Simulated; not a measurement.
Consider the following.

```xyz
2
Lattice="0.0000 2.2201 2.2201 2.2201 0.0000 2.2201 2.2201 2.2201 0.0000" Properties=species:S:1:pos:R:3 pbc="T T T"
S      1.1100     1.1100     1.1100
Be     0.0000     0.0000     0.0000
```

No spin polarisation.

All numbers come from r2SCAN/PAW, without spin-orbit coupling. Γ-centred 12×12×12 mesh, Fermi–Dirac width 0.05 eV.

Task: Estimate the hole mass (degenerate bands, along [100]).

Result: 0.38, 0.40, 0.40 mₑ (at Γ).

Task: Predict the band gap.

Result: 2.79 eV.

Task: Predict the electron mass.

Result: 0.73 mₑ along k, 0.25 mₑ across (at X).

Load acts through the strain it causes; cell and atoms are relaxed under it. Effective masses come from finite differences of ±0.01 Å⁻¹. Along k means along the line from Γ to the band edge. No phonon test of stability was made. Competing high-pressure phases were not computed. The cell was made from BeS in the zinc blende structure (space group F-43m, No. 216) by this change: pressure 45 GPa.
